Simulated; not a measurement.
# Surface energy of the Ga(010) slab, the mean of its two faces: levels of theory

This concerns the surface energy of the Ga(010) slab, the mean of its two faces. Reaction: 8 Ga (Cmce) → cell A.

A: a slab of Ga (Cmce) cut along (010), 8 atoms, square cell of 4.58 Å (21.0 Å²), symmetry Pbcm, 6.3 Å thick under 16 Å of vacuum, in-plane vectors held at the crystal's; planes from bottom to top: Ga2 × 4, cut so that the short Ga–Ga dimers stay whole and the buckled layers are split at both faces (the other cut, through the dimers, has its own surface energy); all atoms within 0.5 Å of the crystal's sites, so no reconstruction; spin state with PBE: run without spin.

Method: PAW, neutral cells at 0 K with nuclei at rest, on structures from PBE. The program runs with its default PAW set. Other levels take these structures. The lattices are those relaxed with PBE, so at other levels the solids can be strained, which adds to the spread. Larger cells are relaxed on a coarser mesh till forces fall under 0.03 eV/Å, which some starts already meet. A dispersion term (D3(BJ), or D4 for r2SCAN) was computed beside these levels and is taken off wherever the name lacks it.

```
Method      value (J/m²)
----------  ------------
PBE                 0.89
PBE+D3(BJ)          1.17
LDA                 1.18
PBEsol              1.10
RPBE                 [?]
r2SCAN+D4            [?]
```

### Question
What belongs in the gaps?

### Answer

- RPBE, value (J/m²): 0.75
- r2SCAN+D4, value (J/m²): 1.20

The levels span 0.45 J/m², from RPBE (0.75) to r2SCAN+D4 (1.20).

Rough cost of one single point on cell A, against PBEsol's on the same shared machine and with each level's own mesh and cutoff: r2SCAN within a factor of 2.
